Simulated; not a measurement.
The reference is CdTe in the rock salt structure (space group Fm-3m, No. 225; a = 6.127 Å; relaxed with 0.1 eV smearing). Axes: x, y, z lie along the cube axes.

The values are results of PBE (PAW; 420 eV plane waves; no spin-orbit coupling), not measurements.

Now apply this change: the cell is compressed by 3.46 % along z with no lateral relaxation; the atoms relax in the strained cell.

### Question
Predict the stress tensor and what it implies for the stiffness.

### Answer
Stress of the strained cell less that of the base (GPa, compression positive):
```
    1.1     0.0     0.0
    0.0     1.1     0.0
    0.0     0.0     3.6
```

Then −Δσ_ii/ε with ε = -0.0346 gives secant stiffness values (nonlinear terms included at this strain): C33 ≈ 104 GPa, C13 ≈ 31 GPa and C23 ≈ 31 GPa.

As a check, the harmonic strain energy −½ V₀ Δσ:ε is 11 meV/atom; the computed energy rise is 10 meV/atom.

Whether these cells are dynamically stable was not tested. The final runs are not spin-polarised. This is not the structure that CdTe has at room temperature and ambient pressure.
